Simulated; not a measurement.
A periodic model of amorphous Ti16O32:

```
CELL_PARAMETERS angstrom
      8.48315     0.00000     0.00000
      0.00000     8.48315     0.00000
      0.00000     0.00000     8.48315
ATOMIC_POSITIONS crystal
  Ti 0.33821 0.31546 0.66759
  Ti 0.72816 0.12752 0.17453
  Ti 0.93966 0.49939 0.62896
  Ti 0.87266 0.85418 0.72438
  Ti 0.33410 0.64822 0.49800
  Ti 0.17476 0.01003 0.50495
  Ti 0.41736 0.74662 0.86679
  Ti 0.40342 0.20551 0.25485
  Ti 0.71942 0.16200 0.77318
  Ti 0.03431 0.31277 0.28339
  Ti 0.23238 0.87488 0.15099
  Ti 0.28981 0.45909 0.03249
  Ti 0.91503 0.63871 0.05240
  Ti 0.14208 0.09835 0.90762
  Ti 0.66382 0.51486 0.40047
  Ti 0.59681 0.79949 0.17709
  O  0.52005 0.68449 0.35605
  O  0.76234 0.92123 0.23213
  O  0.52094 0.24739 0.73087
  O  0.45158 0.33773 0.07797
  O  0.91447 0.65102 0.82673
  O  0.46872 0.98851 0.19925
  O  0.38601 0.78280 0.64749
  O  0.02836 0.85817 0.59047
  O  0.46377 0.46587 0.52246
  O  0.24347 0.38110 0.26864
  O  0.34604 0.16950 0.46367
  O  0.71161 0.98268 0.65626
  O  0.62066 0.26842 0.31309
  O  0.66397 0.12124 0.97260
  O  0.20023 0.10179 0.13339
  O  0.61252 0.78279 0.95037
  O  0.91085 0.22481 0.13101
  O  0.03405 0.13531 0.41417
  O  0.05289 0.49045 0.08775
  O  0.76009 0.62154 0.56372
  O  0.26933 0.91306 0.91787
  O  0.74204 0.60228 0.18934
  O  0.20291 0.31156 0.87868
  O  0.16180 0.50939 0.58506
  O  0.35060 0.68688 0.09149
  O  0.03349 0.80633 0.11393
  O  0.94168 0.02064 0.85367
  O  0.86372 0.32642 0.72048
  O  0.37605 0.53666 0.83555
  O  0.21271 0.11016 0.69661
  O  0.24019 0.82991 0.37196
  O  0.89791 0.42820 0.40885
```

Methods: PBE, scalar-relativistic without spin-orbit coupling; r2SCAN, scalar-relativistic without spin-orbit coupling; HSE06, scalar-relativistic without spin-orbit coupling. Neutral PBE cell, which sets geometry, pressure and energy: sampling: a 2×2×2 Γ-centred mesh; Fermi-Dirac width 0.02 eV; no spin polarisation. Exact exchange is cut at the faces of this 8 Å cell, which leaves hybrid gaps a finite-size error.

The cell was made by melting and quenching with the CHGNet potential and then relaxed with DFT. O atoms were pushed apart under 1.9 Å during the dynamics, to hinder bonds among them. The hot cell started wider than the set density and was brought back towards it in steps. It is the lowest in DFT energy of 2 quenches. It is a model cell: composition and starting density were chosen by hand, and all elements were melted together. No dispersion term was used. Its density started from a set value of 3.76 and ended at 3.48 g/cm³. The quench (nominally 240 K/ps over its main leg) was far faster than any real one, so the model tends to hold more defects than a real film. A cell of this size samples the disorder only roughly. The volume was free in the relaxation, at fixed shape.

### Question
Give the pressure, the energy against reference phases and the spacing of the highest filled and lowest empty levels.

### Answer

```json
{
  "Pressure on a 2×2×2 Γ-centred mesh": "0.09 GPa",
  "Largest force and stress component on that mesh (the relaxation ran on one k-point at (1/4, 1/4, 1/4))": "0.03 eV/Å and 2.5 GPa",
  "Energy relative to anatase TiO2 (lowest mix at this level among the phases computed, not always the ambient ones)": "15.6 kJ/mol-atom",
  "Gap on a 2×2×2 Γ-centred mesh (PBE)": "2.61 eV",
  "Gap at the zone centre (PBE)": "2.72 eV",
  "Gap at the zone centre (r2SCAN)": "3.07 eV",
  "Gap at the zone centre (HSE06)": "4.25 eV",
  "Distance between the nearest levels spread over more than a fifth of the atoms or a third of the atoms of their main element (six at least) (PBE, zone centre)": "2.72 eV"
}
```

### Question
At PBE and the zone centre, how localised are the states just below and above the Fermi level (participation number: the atoms over which a state spreads)?

### Answer
The highest filled state is spread over 9.9 atoms' worth, largest on O20, with weights by element (charge in smoothed Voronoi cells) O 0.92, Ti 0.08. The lowest empty state is spread over 14.7 atoms' worth, largest on Ti11, with weights by element (charge in smoothed Voronoi cells) Ti 0.80, O 0.20.

Bonds are counted up to Ti-Ti 3.12 Å, Ti-O 2.66 Å, O-O 1.58 Å. Two cations that share two anions don't count as bonded, nor two that share one unless they lie closer than Ti-Ti 3.04 Å.

Added carriers, by PBE, scalar-relativistic without spin-orbit coupling on one k-point at (1/4, 1/4, 1/4). Charged cells keep the cell fixed and stand in a uniform background, with no image correction, at a width of 0.01 eV; where the count is odd the moment is locked at 1 μB, unless the neutral cell bore moments. Each starts from the undistorted neutral geometry alone. PBE's self-interaction favours spread-out carriers, so it can miss traps that a hybrid finds.

### Question
What happens at PBE when the cell takes an extra electron and the atoms relax?

### Answer
Relaxation lowers the charged cell by 0.14 eV. The largest moves are O31 0.16 Å, O34 0.11 Å, O47 0.09 Å, Ti11 0.09 Å. The level that holds the added charge spreads over 9.5 atoms' worth, most on Ti11 (weight 0.25): a partly localised carrier. No bond crosses its cut-off with a change of over 0.15 Å (metal-metal contacts aside). Made neutral again at that geometry, the cell lies +0.22 eV from the neutral start.

### Question
What happens at PBE when the cell takes a hole and the atoms relax?

### Answer
Relaxation lowers the charged cell by 0.31 eV. The largest moves are O20 0.23 Å, O30 0.20 Å, O26 0.17 Å, Ti8 0.17 Å. The level that was emptied spreads over 4.0 atoms' worth, most on O20 (weight 0.38): a localised (trapped) carrier, which neighbours of that atom can share. Bonds broken: Ti2-O22. Made neutral again at that geometry, the cell lies +0.79 eV from the neutral start.
